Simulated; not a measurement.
Consider a (001) superlattice of 3 double layers of BeTe and 17 of ZnSe (both in the zinc blende type), in-plane lattice that of GaAs; the cell holds Be3Te3Zn17Se17; its two interfaces are unlike, and offsets are their mean.

The numbers are results of PBE (plane waves to 420 eV, PAW), not measurements. Scalar-relativistic, without spin–orbit coupling; with elements this heavy it can move edges by tenths of an eV. Its k-point mesh 6×6×1, Fermi–Dirac width 0.01 eV.

Q: Predict its period and gap.

A: The period is 56.98 Å. The in-plane lattice vector comes out as 4.064 Å and the strain of bulk BeTe held on this lattice, in plane and along the normal is +1.48 %, then -1.14 %. The PBE gap of the superlattice over the mesh and listed points off it comes out as 0.78 eV.
